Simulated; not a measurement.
Take BP in the zinc blende structure (space group F-43m, No. 216; a = 4.520 Å) as the base. Axes: x, y, z lie along the cube axes.

Computed with an electronic-structure code, PBEsol, PAW, cutoff 420 eV, without spin-orbit coupling.

Strains are applied to the cell and any free atomic positions relax.

One change was made to it. Results:

| quantity | base | after |
|---|---|---|
| band gap | 1.11 eV | 1.03 eV |
| energy relative to the base (free energy F) | 0 meV/atom | +0.3 meV/atom |

Q: What was done to the base?
(A) uniaxial strain ε_zz = +2.50 %
(B) uniaxial strain ε_zz = −1.50 %
(C) uniaxial strain ε_zz = +2.00 %
(D) uniaxial strain ε_zz = +1.50 %
(E) uniaxial strain ε_zz = −0.50 %

A: E, uniaxial strain ε_zz = −0.50 %. For comparison, the energy relative to the base in the other runs: uniaxial strain ε_zz = +2.50 % gives +7.7 meV/atom; uniaxial strain ε_zz = +1.50 % gives +2.8 meV/atom; uniaxial strain ε_zz = −1.50 % gives +2.8 meV/atom; uniaxial strain ε_zz = +2.00 % gives +4.9 meV/atom.

No phonon test of stability was made.
